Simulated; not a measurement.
Antifluorite Na2Te, treated with r²SCAN0 (plane waves, PAW).

Settings: plane-wave cutoff 520 eV, 6×6×6 k mesh, Fermi–Dirac smearing 0.01 eV, scalar-relativistic PAW data made under PBE.

Cell (relaxed at this level):

```cif
data_Na8Te4
_chemical_formula_sum 'Na8 Te4'
_space_group_name_H-M_alt 'Fm-3m'
_space_group_IT_number 225
_space_group_name_Hall '-F 4 2 3'
_cell_length_a 7.25764
_cell_length_b 7.25764
_cell_length_c 7.25764
_cell_angle_alpha 90.000
_cell_angle_beta 90.000
_cell_angle_gamma 90.000
loop_
_atom_site_label
_atom_site_type_symbol
_atom_site_symmetry_multiplicity
_atom_site_Wyckoff_symbol
_atom_site_fract_x
_atom_site_fract_y
_atom_site_fract_z
_atom_site_occupancy
Na1 Na 8 c 0.25000 0.25000 0.25000 1
Te1 Te 4 a 0.00000 0.00000 0.00000 1
```
(The calculation used a cell of 3 atoms; values per cell refer to that cell.)

What does this level give for the bulk modulus, band gap and pressure derivative B′ of the bulk modulus?


bulk modulus: 21.2 GPa
band gap: 3.86 eV (on the SCF k mesh)
pressure derivative B′ of the bulk modulus: 4.3

Spin–orbit coupling is not included; with these elements it can move the gap by several tenths of an eV or more.

Computed values are for the static lattice.
